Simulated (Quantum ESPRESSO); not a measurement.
**Quantum ESPRESSO run on Si₃N₄ (P1, 14 atoms in the cell): self-consistent single point**

Level of theory: PBEsol, GBRV 1.5 ultrasoft (PBESOL) pseudopotentials (plane waves; Quantum ESPRESSO).

Input:

```fortran
&CONTROL
 calculation = 'scf'
 prefix = 'Si3N4'
 outdir = './work'
 pseudo_dir = './'
 tprnfor = .true.
 tstress = .true.
/
&SYSTEM
 ibrav = 0
 nat = 14
 ntyp = 2
 ecutwfc = 40
 ecutrho = 200
 occupations = 'smearing'
 smearing = 'fermi-dirac'
 degauss = 0.0073499
/
&ELECTRONS
 conv_thr = 1.0d-10
/
ATOMIC_SPECIES
Si    28.0850  si_pbesol_v1.uspp.F.UPF
N     14.0070  n_pbesol_v1.2.uspp.F.UPF
ATOMIC_POSITIONS {crystal}
Si    0.1404690000    0.1139270000    0.1231070000
Si    0.6191950000    0.1168950000    0.1260100000
Si    0.1262160000    0.6245630000    0.1250080000
Si    0.1171500000    0.1275900000    0.6320900000
Si    0.7515220000    0.7503690000    0.7517930000
Si    0.5003220000    0.5095600000    0.4908770000
N     0.3661940000    0.3483900000    0.3693530000
N     0.9200880000    0.3622900000    0.3564720000
N     0.3649730000    0.9137900000    0.3575040000
N     0.3739140000    0.3806900000    0.8892610000
N     0.8762590000    0.8932460000    0.9033630000
N     0.3155840000    0.8980020000    0.8865620000
N     0.8945610000    0.3145950000    0.8907930000
N     0.8835540000    0.8960920000    0.3478070000
K_POINTS {automatic}
6 6 6  0 0 0
CELL_PARAMETERS {angstrom}
   0.0000000000     3.9446040000     3.9446040000
   3.9446040000     0.0000000000     3.9446040000
   3.9446040000     3.9446040000     0.0000000000
```

Output (repeated stretches shortened):

```
     G-vector sticks info
     --------------------
     sticks:   dense  smooth     PW     G-vecs:    dense   smooth      PW
     Sum        1531    1237    361                39597    28475    4573

     bravais-lattice index     =            0
     lattice parameter (alat)  =      10.5419  a.u.
     unit-cell volume          =     828.3938 (a.u.)^3
     number of atoms/cell      =           14
     number of atomic types    =            2
     number of electrons       =        64.00
     number of Kohn-Sham states=           38
     kinetic-energy cutoff     =      40.0000  Ry
     charge density cutoff     =     200.0000  Ry
     scf convergence threshold =      1.0E-10
     mixing beta               =       0.7000
     number of iterations used =            8  plain     mixing
     Exchange-correlation= SLA  PW   PSX  PSC
                           (   1   4  10   8   0   0   0)

     crystal axes: (cart. coord. in units of alat)
               a(1) = (   0.000000   0.707107   0.707107 )
               a(2) = (   0.707107   0.000000   0.707107 )
               a(3) = (   0.707107   0.707107   0.000000 )

     reciprocal axes: (cart. coord. in units 2 pi/alat)
               b(1) = ( -0.707107  0.707107  0.707107 )
               b(2) = (  0.707107 -0.707107  0.707107 )
               b(3) = (  0.707107  0.707107 -0.707107 )

     ./si_pbesol_v1.uspp.F.UPF
     Pseudo is Ultrasoft + core correction, Zval =  4.0
     Using radial grid of  899 points,  6 beta functions with:
     Q(r) pseudized with  8 coefficients,  rinner =    0.900   0.900   0.900
                                                       0.900   0.900

     ./n_pbesol_v1.2.uspp.F.UPF
     Pseudo is Ultrasoft + core correction, Zval =  5.0
     Using radial grid of  729 points,  4 beta functions with:
     Q(r) pseudized with  8 coefficients,  rinner =    0.900   0.900   0.900

     atomic species   valence    mass     pseudopotential
     Si                4.00    28.08500     Si( 1.00)
     N                 5.00    14.00700     N ( 1.00)

     No symmetry found

   Cartesian axes

     site n.     atom                  positions (alat units)
         1        Si     tau(   1) = (   0.1676083   0.1863764   0.1798851  )
         2        Si     tau(   2) = (   0.1717598   0.5269395   0.5204942  )
         3        Si     tau(   3) = (   0.5300267   0.1776422   0.5308809  )
         4        Si     tau(   4) = (   0.5371749   0.5297927   0.1730573  )
         5        Si     tau(   5) = (   1.0621889   1.0630042   1.0619973  )
         6        Si     tau(   6) = (   0.7074158   0.7008835   0.7140944  )
         7        N      tau(   7) = (   0.5075209   0.5201103   0.5052872  )
         8        N      tau(   8) = (   0.5082415   0.9026642   0.9067782  )
         9        N      tau(   9) = (   0.8989406   0.5108684   0.9042220  )
        10        N      tau(  10) = (   0.8979910   0.8931996   0.5335856  )
        11        N      tau(  11) = (   1.2703944   1.2583828   1.2512290  )
        12        N      tau(  12) = (   1.2618773   0.8500456   0.8581349  )
        13        N      tau(  13) = (   0.8523380   1.2624359   0.8550024  )
        14        N      tau(  14) = (   0.8795694   0.8707037   1.2583998  )

     number of k points=   112  Fermi-Dirac smearing, width (Ry)=  0.0073

     Number of k-points >= 100: set verbosity='high' to print them.

     Dense  grid:    39597 G-vectors     FFT dimensions: (  48,  48,  48)

     Smooth grid:    28475 G-vectors     FFT dimensions: (  45,  45,  45)

     Initial potential from superposition of free atoms

     starting charge      63.9960, renormalised to      64.0000

     Self-consistent Calculation

     iteration #  1     ecut=    40.00 Ry     beta= 0.70
     Davidson diagonalization with overlap
     ethr =  1.00E-02,  avg # of iterations =  3.4

     total energy              =    -217.67886431 Ry
     estimated scf accuracy    <       3.36415759 Ry

     iteration #  2     ecut=    40.00 Ry     beta= 0.70
     Davidson diagonalization with overlap
     ethr =  5.26E-03,  avg # of iterations =  2.3

     total energy              =    -218.62221573 Ry
     estimated scf accuracy    <       2.64371022 Ry

     iteration #  3     ecut=    40.00 Ry     beta= 0.70
     Davidson diagonalization with overlap
     ethr =  4.13E-03,  avg # of iterations =  2.0

     total energy              =    -219.08684824 Ry
     estimated scf accuracy    <       0.08757637 Ry

   [... 9 blocks of this kind left out ...]

     iteration # 13     ecut=    40.00 Ry     beta= 0.70
     Davidson diagonalization with overlap
     ethr =  2.37E-12,  avg # of iterations =  2.0

     total energy              =    -219.11010610 Ry
     estimated scf accuracy    <          1.5E-10 Ry

     iteration # 14     ecut=    40.00 Ry     beta= 0.70
     Davidson diagonalization with overlap
     ethr =  2.34E-13,  avg # of iterations =  3.1

     End of self-consistent calculation

     Number of k-points >= 100: set verbosity='high' to print the bands.

     the Fermi energy is    12.0163 ev

!    total energy              =    -219.11010610 Ry
     estimated scf accuracy    <          1.9E-11 Ry
     smearing contrib. (-TS)   =      -0.00000002 Ry
     internal energy E=F+TS    =    -219.11010608 Ry

     The total energy is F=E-TS. E is the sum of the following terms:
     one-electron contribution =      13.20548798 Ry
     hartree contribution      =      39.91697940 Ry
     xc contribution           =     -70.16081982 Ry
     ewald contribution        =    -202.07175365 Ry

     convergence has been achieved in  14 iterations

     Forces acting on atoms (cartesian axes, Ry/au):

     atom    1 type  1   force =     0.05416268   -0.07473328   -0.01422230
     atom    2 type  1   force =     0.05743913    0.02953746    0.07161175
     atom    3 type  1   force =     0.01026395    0.01394514   -0.01615870
     atom    4 type  1   force =    -0.02977335   -0.03966119    0.01914573
     atom    5 type  1   force =    -0.01288529   -0.00422883   -0.01685727
     atom    6 type  1   force =    -0.03938233    0.02681724   -0.01714446
     atom    7 type  2   force =     0.06899926    0.01151508    0.09310696
     atom    8 type  2   force =     0.05603488   -0.06165507   -0.05334737
     atom    9 type  2   force =    -0.05461713    0.05624698   -0.07568972
     atom   10 type  2   force =    -0.03487394   -0.02751076   -0.01714208
     atom   11 type  2   force =    -0.14826709   -0.07960413   -0.08400690
     atom   12 type  2   force =    -0.10592187    0.16538113    0.08832437
     atom   13 type  2   force =     0.16300054   -0.08618728    0.10463591
     atom   14 type  2   force =     0.01582056    0.07013749   -0.08225593

     Total force =     0.447842     Total SCF correction =     0.000005

          total   stress  (Ry/bohr**3)                   (kbar)     P=      -68.24
  -0.00034728  -0.00012197   0.00002546          -51.09      -17.94        3.74
  -0.00012197  -0.00052347   0.00006917          -17.94      -77.01       10.18
   0.00002546   0.00006917  -0.00052089            3.74       10.18      -76.62

   JOB DONE.
```

The run converged in 14 iterations.

The starting cell was generated: these elements placed on a structure prototype, without a prior relaxation; it need not be a known phase or ordering of this composition. Its atoms were displaced at random from the sites of space group no. 227. With a pressure of about -7 GPa the cell is away from its equilibrium volume at this level. Forces in this geometry exceed 1 eV/Å.

Cost on one core of a shared machine: roughly 5 min.
